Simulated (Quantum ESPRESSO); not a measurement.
## Relaxation of cell and atoms of CuSe2 (Pa-3, 12 atoms in the cell) at several settings

```yaml
crystal:
  lattice:
    - [6.13432, 0.00000, 0.00000]
    - [0.00000, 6.13432, 0.00000]
    - [0.00000, 0.00000, 6.13432]
  atoms:
    - { symbol: Cu, position: [0.00000, 0.00000, 0.00000] }
    - { symbol: Cu, position: [0.50000, 0.00000, 0.50000] }
    - { symbol: Cu, position: [0.50000, 0.50000, 0.00000] }
    - { symbol: Cu, position: [0.00000, 0.50000, 0.50000] }
    - { symbol: Se, position: [0.39031, 0.39031, 0.39031] }
    - { symbol: Se, position: [0.60969, 0.60969, 0.60969] }
    - { symbol: Se, position: [0.10969, 0.60969, 0.89031] }
    - { symbol: Se, position: [0.89031, 0.39031, 0.10969] }
    - { symbol: Se, position: [0.89031, 0.10969, 0.60969] }
    - { symbol: Se, position: [0.10969, 0.89031, 0.39031] }
    - { symbol: Se, position: [0.60969, 0.89031, 0.10969] }
    - { symbol: Se, position: [0.39031, 0.10969, 0.89031] }
```

Base: Quantum ESPRESSO 7.5 with PBEsol, PSlibrary PAW (PBE) pseudopotentials. Its settings: ecutwfc = 50 Ry; ecutrho = 300 Ry; occupations = smearing; smearing = gaussian; degauss = 0.0073499 Ry; input_dft = pbesol; potentials = {Cu: Cu.pbe-dn-kjpaw_psl.1.0.0.UPF, Se: Se.pbe-n-kjpaw_psl.1.0.0.UPF}; K_POINTS = automatic 3 3 3 0 0 0; conv_thr = 1e-09 Ry; mixing_beta = 0.3. Starting volume 19.24 Å³ per atom.

Each line gives the change from the base single point and the result:

- calculation: scf → vc-relax; tprnfor: true → default; tstress: true → default: pressure -0.08 GPa; final cell a = b = c = 6.030 Å, α = β = γ = 90.00°; final volume per atom 18.27 Å³; relaxation steps 5; free energy against the base single point -16.4 meV/atom.
- calculation: scf → vc-relax; tprnfor: true → default; tstress: true → default; ecutwfc: 50 Ry → 30 Ry; ecutrho: 300 Ry → 180 Ry: pressure -2.81 GPa; largest force (vector length) 0.004 eV/Å; final cell a = b = c = 5.977 Å, α = β = γ = 90.00°; final volume per atom 17.79 Å³; relaxation steps 5; free energy against the base single point 63.9 meV/atom. The energy lies higher because the cutoff is lower, not because relaxing costs energy. The pressure left over comes from rebuilding the small plane-wave basis for the final cell, so this cell is not a converged equilibrium one.
- calculation: scf → vc-relax; tprnfor: true → default; tstress: true → default; vdw_corr: default → grimme-d3; dftd3_version: default → 4; dftd3_threebody: default → false [DFT, PBEsol-D3(BJ), plane waves, PSlibrary PAW (PBE) pseudopotentials]: pressure -0.15 GPa; final cell a = 5.9491 Å, b = 5.9491 Å, c = 5.9491 Å, α = 90.00°, β = 90.00°, γ = 90.00°; final volume per atom 17.55 Å³; relaxation steps 6.

The starting cell comes from a database of computed structures (which also holds hypothetical and non-ambient phases and stackings), without a prior relaxation at this level. Spin polarisation is off. The run gives no clean gap (levels at the Fermi energy touch, overlap or are partly filled at this smearing), which alone does not show that the compound is a metal. Without a gap this mesh is coarse (it stands for a supercell whose shortest vector is 18 Å).
